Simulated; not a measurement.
Starting geometry of a relaxation of a model of amorphous Si₂₄O₅₁Al₂, as a machine-learned potential (CHGNet) left it. It is a model cell: composition and starting density were chosen by hand, and all elements were melted together.

```
Al2O51Si24
1.0
   10.45876     0.00000     0.00000
    0.00000    10.45876     0.00000
    0.00000     0.00000    10.45876
Si O Al
24 51 2
Direct
  0.75420   0.44870   0.33851
  0.48383   0.20886   0.63001
  0.23721   0.36726   0.60401
  0.08183   0.08623   0.44284
  0.17841   0.33927   0.31732
  0.59336   0.87058   0.97607
  0.48666   0.14487   0.93218
  0.33473   0.97283   0.56879
  0.99731   0.00515   0.93002
  0.12301   0.62180   0.69884
  0.03475   0.17668   0.70023
  0.46327   0.73759   0.44632
  0.92135   0.64583   0.48541
  0.96801   0.46516   0.12887
  0.29278   0.80904   0.78892
  0.59861   0.40435   0.91205
  0.25370   0.97748   0.03245
  0.66376   0.19996   0.42781
  0.65978   0.91720   0.35809
  0.69671   0.67508   0.93942
  0.42957   0.84931   0.19961
  0.87441   0.26574   0.91609
  0.92037   0.84480   0.37922
  0.97037   0.68847   0.93731
  0.83483   0.47097   0.20789
  0.35120   0.93595   0.71953
  0.60230   0.47226   0.30711
  0.70134   0.04918   0.43072
  0.37799   0.68262   0.80119
  0.08208   0.41893   0.22520
  0.17533   0.39518   0.46551
  0.32245   0.36043   0.26342
  0.13206   0.18945   0.33591
  0.16915   0.25891   0.69090
  0.19688   0.02798   0.52833
  0.17780   0.76611   0.68513
  0.29401   0.92714   0.17685
  0.35904   0.84791   0.48376
  0.77726   0.29932   0.38491
  0.01550   0.58551   0.59393
  0.38861   0.33189   0.59778
  0.54479   0.94236   0.25399
  0.04808   0.04475   0.78480
  0.24061   0.50954   0.67981
  0.96959   0.84820   0.93700
  0.99174   0.70394   0.35244
  0.87579   0.79369   0.52612
  0.07498   0.61621   0.84533
  0.83367   0.64334   0.87535
  0.54528   0.21708   0.32856
  0.43619   0.08750   0.54545
  0.60502   0.80559   0.45380
  0.48362   0.17144   0.77936
  0.45616   0.61642   0.54202
  0.93745   0.27273   0.77303
  0.61006   0.77539   0.84777
  0.46719   0.81901   0.05170
  0.35079   0.09325   0.98803
  0.95384   0.35674   0.01562
  0.88229   0.11171   0.95959
  0.24388   0.86058   0.92777
  0.98840   0.14938   0.55314
  0.99223   0.61079   0.07243
  0.42528   0.72151   0.29144
  0.62973   0.54098   0.98841
  0.10869   0.03547   0.03632
  0.73285   0.32557   0.89386
  0.71222   0.79131   0.04931
  0.59156   0.02668   0.95823
  0.62433   0.24428   0.57477
  0.51607   0.29023   0.99375
  0.52507   0.45219   0.78390
  0.01017   0.96993   0.37000
  0.81026   0.54267   0.45205
  0.79347   0.86868   0.29255
  0.48457   0.35942   0.27939
  0.43151   0.56349   0.69997
```

Level of theory: PBE, scalar-relativistic without spin-orbit coupling (plane waves to 420 eV, PAW). Sampling: the zone centre alone; Fermi-Dirac width 0.02 eV; no spin polarisation. The cell may change its shape at fixed volume.

Cut-offs for bonds: Si-Si 2.60 Å, Si-O 1.90 Å, Si-Al 2.55 Å, O-O 1.58 Å, O-Al 2.24 Å, Al-Al 2.66 Å. Two cations that share two anions don't count as bonded, nor two that share one unless they lie closer than Si-Si 2.38 Å, Si-Al 2.48 Å, Al-Al 2.59 Å.

Task: What does the relaxation do?

Result: The energy falls by 22 meV/atom in 20 steps, and the largest force component goes from 0.31 to 0.015 eV/Å. The run converged. Stress components of up to 1.1 GPa stay. Mean coordination at one set of cut-offs (metal atoms count anions alone where O, N, F or Cl are present): Si 4.00 to 4.00, O 2.02 to 2.02, Al 3.50 to 3.50.

Task: Which 6 atoms move most, and how (Å, apart from the cell's own change and a common shift)?

Result: 
```csv
atom,dx,dy,dz
O51,-0.56,0.44,0.07
O41,-0.11,0.41,0.53
O44,-0.54,-0.09,0.19
O28,-0.44,0.01,0.30
O65,0.43,-0.26,0.12
O38,0.42,0.22,-0.02
```
